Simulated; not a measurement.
Results of PBE (PAW) for CsCl-type TiRu.

Numerical settings: plane-wave cutoff 520 eV, no spin polarisation, scalar-relativistic PAW data made under PBE.

Computed at the level's own relaxed cell.

Predict the lattice constant a.


- lattice constant a: 3.081 Å

Static lattice: no zero-point or thermal effects.

It cost very roughly 70 core-seconds of CPU time.
